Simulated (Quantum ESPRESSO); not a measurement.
Troubleshooting Quantum ESPRESSO: a failed run on CoSn₃ (Cmce, 16 atoms in the cell). The aim is a self-consistent single point with DFT, PBEsol, plane waves, GBRV 1.5 ultrasoft (PBESOL) pseudopotentials.

This input was run:

```fortran
&CONTROL
  calculation = 'scf',
  prefix = 'cosn3',
  outdir = './out',
  pseudo_dir = './',
  tprnfor = .true.,
  tstress = .true.,
/
&SYSTEM
  ibrav = 9,
  A = 16.9725000000,
  B = 6.2390200000,
  C = 6.2461900000,
  nat = 16,
  ntyp = 2,
  ecutwfc = 50,
  ecutrho = 400,
  occupations = 'smearing',
  smearing = 'gauss',
  degauss = 0.019992,
  input_dft = 'scan',
/
&ELECTRONS
  conv_thr = 1.0e-11,
  mixing_beta = 0.4,
/
ATOMIC_SPECIES
Co    58.9332  co_pbesol_v1.2.uspp.F.UPF
Sn   118.7100  sn_pbesol_v1.4.uspp.F.UPF
ATOMIC_POSITIONS {angstrom}
Co   -7.1313353250    0.0000000000    0.0000000000
Co   -9.8411646750    0.0000000000    0.0000000000
Co   -1.3549146750    0.0000000000   -3.1230950000
Co  -15.6175853250    0.0000000000   -3.1230950000
Sn   -8.4862500000   -2.1021130086   -1.0155055702
Sn   -8.4862500000    2.1021130086   -5.2306844298
Sn   -8.4862500000   -1.0173969914   -4.1386005702
Sn   -8.4862500000    1.0173969914   -2.1075894298
Sn   -5.6869755750    1.9452016556   -1.1924601329
Sn  -11.2855244250   -1.9452016556   -5.0537298671
Sn  -11.2855244250    1.1743083444   -4.3155551329
Sn   -5.6869755750   -1.1743083444   -1.9306348671
Sn   -5.6869755750   -1.9452016556   -5.0537298671
Sn  -11.2855244250    1.9452016556   -1.1924601329
Sn  -11.2855244250   -1.1743083444   -1.9306348671
Sn   -5.6869755750    1.1743083444   -4.3155551329
K_POINTS {automatic}
3 3 3  0 0 0
```

The program printed (abridged):

```
 %%%%%%%%%%%%%%%%%%%%%%%%%%%%%%%%%%%%%%%%%%%%%%%%%%%%%%%%%%%%%%%%%%%%%%%%%%%%%%
     Error in routine set_dft_from_name (2):
     libxc needed for this functional
 %%%%%%%%%%%%%%%%%%%%%%%%%%%%%%%%%%%%%%%%%%%%%%%%%%%%%%%%%%%%%%%%%%%%%%%%%%%%%%

     stopping ...
```

Problem. From the messages shown, name the fault and mend the input.

Solution. The fault is a functional that needs a library missing from this build. The functional is available through Libxc alone, and this build has none. To fix it, drop `input_dft`, so that the code takes PBEsol from the pseudopotential files. A build with Libxc would not serve the aim here, since the input would still ask for SCAN instead of PBEsol. The program stopped before any SCF iteration.

An input that runs soundly differs in these lines (not the only fix; some lines may just follow from the change or write a value another way):
```diff
-  input_dft = 'scan',
```

With that input, the run converged in 22 iterations: free energy E − TS -42180.4933 eV; Fermi level (on the code's own zero) 13.25 eV; pressure -3.87 GPa; largest force (vector length) 0.141 eV/Å (DFT, PBEsol, plane waves, GBRV 1.5 ultrasoft (PBESOL) pseudopotentials).

On the sound input: the starting cell comes from a database of computed structures (which also holds hypothetical and non-ambient phases and stackings), without a prior relaxation at this level. Spin polarisation is off. With a pressure of about -4 GPa the cell is away from its equilibrium volume at this level. Without a gap this mesh is coarse (it stands for a supercell whose shortest vector is 19 Å).
